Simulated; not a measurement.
## Carrier properties of BP (R3m)

Here is the system:

```
BP
1.0
   -0.03449     2.26864     2.26864
    2.26864    -0.03449     2.26864
    2.26864     2.26864    -0.03449
B P
1 1
Direct
  0.99936   0.99936   0.99936
  0.25064   0.25064   0.25064
```

Calculation: PBE with spin-orbit coupling, rigid bands (plane waves, PAW). Condition of this run: biaxial stress in (111) of -8 GPa (compression positive) (the target of the relaxation). Geometry: cell and atoms relaxed with PBEsol, then loaded as said.

```json
{
  "band_gap": "1.13 eV",
  "electron conductivity mass (300 K, dilute)": "0.34 mₑ",
  "hole conductivity mass (300 K, dilute)": "0.35 mₑ",
  "effective density of states N_c (300 K)": "4.9e19 cm⁻³",
  "effective density of states N_v (300 K)": "7.1e18 cm⁻³",
  "density_of_states_mass_electrons": "1.55 mₑ",
  "density_of_states_mass_holes": "0.43 mₑ",
  "Seebeck coefficient, n-type 1e19 cm⁻³, 300 K": "-352 μV/K",
  "best n-type power factor at 300 K for τ = 10 fs (best axis; densities from 1e16 to 1e21 cm⁻³ tried, whether or not they can be reached)": "22 μW/(cm·K²) at 1e20 cm⁻³",
  "Seebeck coefficient, p-type 1e19 cm⁻³, 300 K": "221 μV/K",
  "best p-type power factor at 300 K for τ = 10 fs (best axis; densities from 1e16 to 1e21 cm⁻³ tried, whether or not they can be reached)": "13.4 μW/(cm·K²) at 3e20 cm⁻³"
}
```

Rigid bands; masses and Seebeck coefficients take one relaxation time τ for all states and one kind of carrier; polarons and phonon drag are left out. Geometry: cell and atoms relaxed with PBEsol.
